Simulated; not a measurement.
Step 2 of the relaxation of W vacancy + Re on the W site in bcc W, charge 0: positions (Å) and forces (eV/Å). Method: PBE, PAW (plane waves to 420 eV). 4×4×4 shifted k-points, no spin polarisation. The relaxation began from host sites. No random moves were made, so the site's symmetry is held.

```
53
Lattice="9.5529 0.0000 0.0000 0.0000 9.5529 0.0000 0.0000 0.0000 9.5529" Properties=species:S:1:pos:R:3:forces:R:3 pbc="T T T"
Re     1.5852     1.5852     1.5852    0.1904    0.1904    0.1904
W      0.0299     0.0299     3.0555   -0.3778   -0.3778    1.6260
W      1.5771     1.5771     4.7636    0.1466    0.1466    0.3544
W      0.0010     0.0010     6.4518   -0.0253   -0.0253   -1.2150
W      1.5118     1.5118     8.0438    0.9407    0.9407   -0.9210
W      0.0299     3.0555     0.0299   -0.3778    1.6260   -0.3778
W      1.5771     4.7636     1.5771    0.1466    0.3544    0.1466
W     -0.0016     3.1382     3.1382   -0.1323    0.7090    0.7090
W      1.5624     4.7661     4.7661    0.3354    0.1572    0.1572
W      0.0020     3.1412     6.4019   -0.0587    0.5425   -0.4131
W      1.5690     4.7618     7.9891    0.2308    0.1326   -0.3240
W      0.0010     6.4518     0.0010   -0.0253   -1.2150   -0.0253
W      1.5118     8.0438     1.5118    0.9407   -0.9210    0.9407
W      0.0020     6.4019     3.1412   -0.0587   -0.4131    0.5425
W      1.5690     7.9891     4.7618    0.2308   -0.3240    0.1326
W     -0.0017     6.4052     6.4052   -0.0172   -0.4816   -0.4816
W      1.5253     8.0420     8.0420    0.8489   -1.0341   -1.0341
W      3.0555     0.0299     0.0299    1.6260   -0.3778   -0.3778
W      4.7636     1.5771     1.5771    0.3544    0.1466    0.1466
W      3.1382    -0.0016     3.1382    0.7090   -0.1323    0.7090
W      4.7661     1.5624     4.7661    0.1572    0.3354    0.1572
W      3.1412     0.0020     6.4019    0.5425   -0.0587   -0.4131
W      4.7618     1.5690     7.9891    0.1326    0.2308   -0.3240
W      3.1382     3.1382    -0.0016    0.7090    0.7090   -0.1323
W      4.7661     4.7661     1.5624    0.1572    0.1572    0.3354
W      3.1388     3.1388     3.1388    0.7047    0.7047    0.7047
W      4.7829     4.7829     4.7829   -0.0153   -0.0153   -0.0153
W      3.1414     3.1414     6.4006    0.5576    0.5576   -0.4757
W      4.7771     4.7771     7.9901    0.0097    0.0097   -0.3377
W      3.1412     6.4019     0.0020    0.5425   -0.4131   -0.0587
W      4.7618     7.9891     1.5690    0.1326   -0.3240    0.2308
W      3.1414     6.4006     3.1414    0.5576   -0.4757    0.5576
W      4.7771     7.9901     4.7771    0.0097   -0.3377    0.0097
W      3.1377     6.4040     6.4040    0.5547   -0.4651   -0.4651
W      4.7664     7.9885     7.9885    0.0554   -0.2747   -0.2747
W      6.4518     0.0010     0.0010   -1.2150   -0.0253   -0.0253
W      8.0438     1.5118     1.5118   -0.9210    0.9407    0.9407
W      6.4019     0.0020     3.1412   -0.4131   -0.0587    0.5425
W      7.9891     1.5690     4.7618   -0.3240    0.2308    0.1326
W      6.4052    -0.0017     6.4052   -0.4816   -0.0172   -0.4816
W      8.0420     1.5253     8.0420   -1.0341    0.8489   -1.0341
W      6.4019     3.1412     0.0020   -0.4131    0.5425   -0.0587
W      7.9891     4.7618     1.5690   -0.3240    0.1326    0.2308
W      6.4006     3.1414     3.1414   -0.4757    0.5576    0.5576
W      7.9901     4.7771     4.7771   -0.3377    0.0097    0.0097
W      6.4040     3.1377     6.4040   -0.4651    0.5547   -0.4651
W      7.9885     4.7664     7.9885   -0.2747    0.0554   -0.2747
W      6.4052     6.4052    -0.0017   -0.4816   -0.4816   -0.0172
W      8.0420     8.0420     1.5253   -1.0341   -1.0341    0.8489
W      6.4040     6.4040     3.1377   -0.4651   -0.4651    0.5547
W      7.9885     7.9885     4.7664   -0.2747   -0.2747    0.0554
W      6.4067     6.4067     6.4067   -0.4831   -0.4831   -0.4831
W      8.0368     8.0368     8.0368   -1.0181   -1.0181   -1.0181
```

The cell's energy here lies 1.54 eV above the relaxed end, reached after 5 steps.
